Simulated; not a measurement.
Consider a 40-atom cell of Li(Nb,Ta)O3 started in the LiNbO3 type structure, site fractions Nb 0.875, Ta 0.125, short-range order -0.14 in the first shell of the mixed sites (0 is random, a negative value favours unlike neighbours), space group R3 at the end, an ordered arrangement that its symmetry holds. Its start:

```yaml
crystal:
  lattice:
    - [0.00000, -6.03324, -4.70370]
    - [-5.22494, 3.01662, -4.70370]
    - [5.22494, 3.01662, -4.70370]
  atoms:
    - { symbol: Li, position: [0.78202, 0.78027, 0.28201] }
    - { symbol: Li, position: [0.78201, 0.28202, 0.78027] }
    - { symbol: Li, position: [0.28226, 0.78226, 0.78226] }
    - { symbol: Li, position: [0.28027, 0.28201, 0.28202] }
    - { symbol: Li, position: [0.27953, 0.28181, 0.78106] }
    - { symbol: Li, position: [0.28106, 0.77953, 0.28181] }
    - { symbol: Li, position: [0.78117, 0.28117, 0.28117] }
    - { symbol: Li, position: [0.78181, 0.78106, 0.77953] }
    - { symbol: Nb, position: [0.49912, 0.49939, 0.99955] }
    - { symbol: Nb, position: [0.49955, 0.99912, 0.49939] }
    - { symbol: Ta, position: [0.99672, 0.49672, 0.49672] }
    - { symbol: Nb, position: [0.99939, 0.99955, 0.99912] }
    - { symbol: Nb, position: [0.99883, 0.99743, 0.49957] }
    - { symbol: Nb, position: [0.99957, 0.49883, 0.99743] }
    - { symbol: Nb, position: [0.49963, 0.99963, 0.99963] }
    - { symbol: Nb, position: [0.49743, 0.49957, 0.49883] }
    - { symbol: O, position: [0.73465, 0.03767, 0.41455] }
    - { symbol: O, position: [0.73433, 0.53874, 0.91616] }
    - { symbol: O, position: [0.23453, 0.03779, 0.91404] }
    - { symbol: O, position: [0.23395, 0.53508, 0.41580] }
    - { symbol: O, position: [0.91580, 0.73395, 0.53508] }
    - { symbol: O, position: [0.91455, 0.23465, 0.03767] }
    - { symbol: O, position: [0.41404, 0.73453, 0.03779] }
    - { symbol: O, position: [0.41616, 0.23433, 0.53874] }
    - { symbol: O, position: [0.03874, 0.91616, 0.23433] }
    - { symbol: O, position: [0.03508, 0.41580, 0.73395] }
    - { symbol: O, position: [0.53779, 0.91404, 0.73453] }
    - { symbol: O, position: [0.53767, 0.41455, 0.23465] }
    - { symbol: O, position: [0.03578, 0.23600, 0.41747] }
    - { symbol: O, position: [0.03780, 0.73435, 0.91537] }
    - { symbol: O, position: [0.53898, 0.23449, 0.91463] }
    - { symbol: O, position: [0.53587, 0.73462, 0.41376] }
    - { symbol: O, position: [0.23435, 0.91537, 0.53780] }
    - { symbol: O, position: [0.23462, 0.41376, 0.03587] }
    - { symbol: O, position: [0.73449, 0.91463, 0.03898] }
    - { symbol: O, position: [0.73600, 0.41747, 0.53578] }
    - { symbol: O, position: [0.91376, 0.03587, 0.73462] }
    - { symbol: O, position: [0.91747, 0.53578, 0.23600] }
    - { symbol: O, position: [0.41463, 0.03898, 0.23449] }
    - { symbol: O, position: [0.41537, 0.53780, 0.73435] }
```

The mixing enthalpy is taken against the end members in the LiNbO3 type (R3c, the ferroelectric form that both LiNbO3 and LiTaO3 take at room temperature), relaxed in the same cell and mesh.

Values marked by level come from PBE (plane waves to 420 eV, PAW); PBE with spin-orbit coupling (plane waves to 420 eV, PAW). Geometries and values that name no level are of the first. Values not marked SOC have no spin–orbit coupling; the runs are not spin-polarised; PBE gaps are too small against experiment. Its k-point mesh 3×3×3, Fermi–Dirac width 0.01 eV.

| end member | weight | volume per atom (Å³) | PBE gap (eV) |
|---|---|---|---|
| LiNbO3 | 0.875 | 10.90 | 3.53 |
| LiTaO3 | 0.125 | 10.83 | 3.80 |

Task: Predict the alloy's volume, bond lengths, mixing enthalpy and gap.

Result: 
| Property | Result |
|---|---|
| volume per atom | 10.90 Å³ |
| Li–Nb neighbour distances (cations, not bonds) | 3.217 Å on average, from 3.048 to 3.421 (49) |
| Li–O bonds | 2.175 Å on average, from 2.073 to 2.282 (48) |
| Nb–O bonds | 2.021 Å on average, from 1.882 to 2.161 (42) |
| Li–Ta neighbour distances (cations, not bonds) | 3.216 Å on average, from 3.040 to 3.416 (7) |
| mixing enthalpy per site of the mixed sublattice | 2 meV |
| departure of the mean lattice parameter from Vegard's line | under 0.15 %, inside the noise of the relaxations |
| PBE gap over the mesh and listed points off it | 3.53 eV |
| PBE+SOC gap on the 3×3×3 mesh alone | 3.54 eV (PBE without SOC on the same mesh: 3.58 eV) |
